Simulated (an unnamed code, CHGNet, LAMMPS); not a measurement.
**How well does each level of theory give the lattice parameter c of rutile RuO₂?**

Reference value: 3.105 Å (measured, room temperature, not corrected to a static lattice; as tabulated in Hiroi (2015), arXiv:1503.02262).

```csv
level (code),value (Å),difference (%)
"ionic model grimes2000 (shell model, LAMMPS)",3.152,+1.51
CHGNet 0.3.0,3.163,+1.87
LDA (unnamed code),3.073,-1.03
PBE (unnamed code),3.119,+0.45
PBEsol (unnamed code),3.092,-0.42
rVV10 (unnamed code),3.153,+1.55
r²SCAN-D4 (unnamed code),3.104,-0.03
r²SCAN+rVV10 (unnamed code),3.105,0.00
PBE0 (unnamed code),3.102,-0.10
```

The reference is not for a static lattice or low temperature, so close values are not ranked against it. Off by more than 1.75 %, or 2.45 % on the side where a correction would as a rule narrow the miss (bounds picked here): CHGNet 0.3.0 (+1.87 %).

The reference isn't brought to a static lattice, while the calculations are for one, so the differences are not the levels' errors alone. The crystal itself was run without spin with LDA, PBE, PBEsol, rVV10, r²SCAN-D4, r²SCAN+rVV10, PBE0; a magnetic state was not tried in these runs. rVV10, r²SCAN-D4, r²SCAN+rVV10, PBE0: the run has no spin polarisation, so it can have missed a magnetic state. r²SCAN-D4: a distance lies near a switch of the dispersion term, which can move the cell. Cutoffs and k meshes differ between the levels. The unnamed code's density-functional and Hartree–Fock values are scalar-relativistic unless marked +SOC, with PAW data made under PBE.

Empirical potentials (ionic model grimes2000) are fitted to chosen data: where that held the value shown, agreement is built in, and what lay outside the fit can be far off. Machine-learned potentials (CHGNet 0.3.0) are trained on DFT data: a solid inside that data is no test of them.

Differences are worked out from the printed values.

The unnamed code is a quantum-chemistry and plane-wave program.
